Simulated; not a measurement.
The program is run on TiBr3 (R-3, 8 atoms in the cell), and the run fails. The aim is a self-consistent single point with DFT, LDA (PW92), plane waves, default PAW files made with PBE.

The input file:

Input:
```yaml
# TiBr3
crystal:
  lattice:
    - [3.273815, 1.890138, 6.465893]
    - [-3.273815, 1.890138, 6.465893]
    - [0.000000, -3.780276, 6.465893]
  atoms:
    - { symbol: Ti, position_ang: [0.000000, -0.000000, 12.930105], spin: 1.0 }
    - { symbol: Ti, position_ang: [0.000000, 0.000000, 6.467574], spin: 1.0 }
    - { symbol: Br, position_ang: [2.113477, 0.124012, 11.446958] }
    - { symbol: Br, position_ang: [-2.113477, -0.124012, 7.950721] }
    - { symbol: Br, position_ang: [-1.164136, 1.768319, 11.446958] }
    - { symbol: Br, position_ang: [1.164136, -1.768319, 7.950721] }
    - { symbol: Br, position_ang: [-0.949341, -1.892331, 11.446958] }
    - { symbol: Br, position_ang: [0.949341, 1.892331, 7.950721] }
basis:
  ecutwfc: 420.0 eV
kpoints:
  mp_grid:
    grid: [3, 3, 3]
    shift: [0.5, 0.5, 0.5]
hamiltonian:
  xc: lda
  pseudopotentials:
    kind: paw
magnetization:
  spin_polarized: true
scf:
  occupations:
    method: cold
    width: 0.2 eV
  max_iter: 3
output:
  forces: true
  eigenvalues: true
  stress: true
```

The program printed (abridged):

```
SCF iter   1: F=—  HF=-21076.579283 eV  |F-HF|=—  |Δ(HF+E_count)|=         —  Δρ=3.67e-2 (↑3.67e-2 ↓3.22e-2)  dr2=3.31e1  dr2_m=8.40e-2  M=1.994 μB ∫|m|=2.681 μB  β_m=1.00  ethr=3.10e-3  ⟨swp⟩=6.0  Hψ=5509  notcnv=0
all-band conjugate gradients solve this SCF's bands
preconditioner: auto → Kerker (q_TF=auto, 2.200 Å⁻¹)
   [... lines left out ...]
spin-set hold released at iteration 2 (site moments show no strong build)
SCF iter   3: F=—  HF=-21073.574267 eV  |F-HF|=—  |Δ(HF+E_count)|=   3.30e-1  S|Δr|=    0.00e0  Δρ=9.19e-3 (↑9.19e-3 ↓6.79e-3)  dr2=1.76e0  dr2_m=1.67e-2  M=2.000 μB ∫|m|=2.261 μB  β_m=0.07  ethr=3.10e-3  ⟨swp⟩=5.5  Hψ=3520  notcnv=0
Error: did not converge after 3 iterations: dr2 = 1.76e0 (threshold 1.00e-7), under the density mixer `msr1`, which `scf.mixing.algorithm: auto` chose by the deck's other keys (type `scf.mixing.algorithm: msr1` to keep it); raise `scf.max_iter`, which need not help a stalled SCF, or adjust the mixing (`scf.mixing`) or, under a smearing, its width (`scf.occupations.width`, in either direction: another width is another result); this SCF holds its density and magnetisation to the symmetry operations that it keeps, and cannot end on a state that breaks one of them: if the state sought breaks one, re-run with `crystal.symmetry.detect: false`, without `crystal.symmetry.time_reversal: [...]
```

### Question
Find the mistake and give the fix.

### Answer
The fault is an iteration limit that is too low. The loop is cut before its threshold is met, so whatever is printed at the end is not self-consistent. To fix it, raise the limit, or leave it to the default. The run ended unconverged after 3 iterations.

The sound input it was made from differs as follows (other fixes are possible):
```diff
-  max_iter: 3
```

With that input, the run converged in 14 iterations: free energy E − TS (on the zero of these files) -21073.0776 eV; Fermi level (on the code's own zero) 4.43 eV; pressure -3.56 GPa; largest force (vector length) 0.355 eV/Å; size of the cell's spin moment 2.00 μB (DFT, LDA (PW92), plane waves, default PAW files made with PBE).

On the sound input: the starting cell comes from a database of computed structures (which also holds hypothetical and non-ambient phases and stackings), without a prior relaxation at this level. The magnetic order is the one reached from the typed start; others were not searched systematically. With a pressure of about -4 GPa the cell is away from its equilibrium volume at this level. The program's pressure includes its estimate of the finite-basis (Pulay) stress.
